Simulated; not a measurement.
Results of PBE0 (plane waves, PAW) for In2Se3 (within 0.1 Å of P-3m1, No. 164; structure from a computed entry, here at a cell already relaxed for this level, as the near-zero forces and stress show).

Input file:

Input:
```yaml
crystal:
  lattice:
    - [3.966146203, 0.0009157292, -0.0025084028]
    - [1.9822630105, 3.4352572527, -0.0050705494]
    - [0.0105160151, 0.0179022792, 10.378456825]
  atoms:
    - { symbol: In, position: [0.3333444124, 0.333669214, 0.8202571113] }
    - { symbol: In, position: [0.6666555876, 0.666330786, 0.1797428887] }
    - { symbol: Se, position: [0.0, 0.0, 0.0] }
    - { symbol: Se, position: [0.333312943, 0.3327629139, 0.3060963698] }
    - { symbol: Se, position: [0.666687057, 0.6672370861, 0.6939036302] }
basis:
  ecutwfc: 460
  ecutrho_ratio: 4
  xc_grid: 2
kpoints:
  mp_grid: { grid: [6, 6, 2] }
hamiltonian:
  xc: pbe0
  dispersion: none
  pseudopotentials: { paw: { folder: ./paw }, kind: paw }
scf:
  occupations: { method: fermi_dirac, width: 0.01 }
  convergence: { dr2_threshold: 0.0000000005 }
output:
  forces: true
  stress: true
  eigenvalues: true
```

From the output:

```
WARN output.stress: scf.exx.energy_threshold = 1e-6 eV is looser than the 5e-8 eV advised for a stress under a hybrid functional (1e-8 eV for each atom of the …
Crystal: 5 atoms, lattice volume = 141.385 Å³
Basis set: ecut = 460 eV, 3115 PW (Γ), exchange–correlation on 60×60×150 points (8 copies of the dense FFT grid, shifted against one another)
Bands: 45, of which v1, the nominal top of the filled ones, is band 37 counted from 1 (36 counted from 0)
Symmetry: 2 space group operations
Space group: P-1 (ITA 2), of the structure as read, at distance tolerance 5.2e-5 Å
k-points: 40 of 72
Initial density: superposition of atomic densities (chi_scale 0.1, normalization cell, long waves kept (reshape's long-wave potential 0.56 eV rms))
Functional: x = pbe(κ = 0.804, μ = 0.2195149727645171), c = pbe(β = 0.06672455060314922), warm-up for x = 0.75 pbe(κ = 0.804, μ = 0.2195149727645171) + 0.25 exact, c = pbe(β = 0.06672455060314922)
SCF iter   1: F=—  HF=-27606.382989 eV  |F-HF|=—  |Δ(HF+E_count)|=         —  Δρ=3.93e-2  dr2=4.98e0
SCF iter   2: F=—  HF=-27607.687702 eV  |F-HF|=—  |Δ(HF+E_count)|=    1.30e0  Δρ=3.35e-2  dr2=1.38e1
  ...
Crystal: 5 atoms, lattice volume = 141.385 Å³
Initial density: handed on by an earlier stage of this run
Functional: x = 0.75 pbe(κ = 0.804, μ = 0.2195149727645171) + 0.25 exact, c = pbe(β = 0.06672455060314922)
Crystal: 5 atoms, lattice volume = 141.385 Å³
SCF 3 converged in 7 iterations: F = -27616.416937 eV  dr2 = 3.99e-10
Crystal: 5 atoms, lattice volume = 141.385 Å³
SCF iter   1: F=—  HF=-27616.416937 eV  |F-HF|=—  |Δ(HF+E_count)|=         —  Δρ=1.31e-6  dr2=2.81e-9
SCF iter   2: F=-27616.416937 eV  HF=-27616.416937 eV  |F-HF|=2.76e-10  |Δ(HF+E_count)|=   1.26e-9  Δρ=5.98e-7  dr2=4.79e-10
SCF 4 converged in 2 iterations: F = -27616.416937 eV  dr2 = 4.79e-10
Free energy (F): -27616.416937 eV
Internal energy: -27616.416937 eV  (E = F + TS)
E sigma→0 (E₀):  -27616.416937 eV
Fermi energy:    6.199179 eV
--- Forces (eV/Å), atoms counted from 1 ---
  atom   1  In    -0.00001121    -0.00002820    -0.00050981
  atom   2  In     0.00001121     0.00002820     0.00050981
  atom   3  Se     0.00000000     0.00000000     0.00000000
  atom   4  Se     0.00001311     0.00001846    -0.00054719
  atom   5  Se    -0.00001311    -0.00001846     0.00054719
--- Stress (GPa, compression-positive) ---
        0.001147       0.000014      -0.000160
        0.000014       0.001141      -0.000242
       -0.000160      -0.000242       0.003030
  P = ⅓ Tr σ = 0.0018 GPa (0.018 kbar)
```

The PAW data were made under PBE.

Note: the cell has widely spaced layers and the level no dispersion term, so their spacing and the moduli can rest on weak binding.

It cost roughly 5 core-minutes of CPU time.
